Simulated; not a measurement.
We consider SiO₂ (within 0.1 Å of C222₁, No. 20, 12 atoms in the cell; start mp-972808; a measured phase of this formula has another space group), described by r²SCAN (PAW).

Settings: plane-wave cutoff 500 eV, 10×6×10 k mesh (along the axes of the cell as run), Fermi–Dirac smearing 0.05 eV, scalar-relativistic PAW data made under PBE.

Cell (relaxed at this level):

Space group P2₁ (No. 4); a = 4.935 Å, b = 8.216 Å, c = 5.051 Å, α = γ = 90.00°, β = 119.21°

```
atom  site  symmetry       x       y       z
----  ----  --------  ------  ------  ------
Si      2a         1  0.4254  0.4380  0.6714
Si      2a         1  0.2469  0.0637  0.6731
O       2a         1  0.5549  0.4527  0.4346
O       2a         1  0.3459  0.2508  0.6915
O       2a         1  0.1191  0.5487  0.5632
O       2a         1  0.3104  0.0012  0.0012
```

### Question
Predict the band gap.

### Answer

* **band gap**: 6.33 eV (on the SCF k mesh)

A start named mp-… is a Materials Project structure, which need not be a measured phase.

The program is an electronic-structure code.
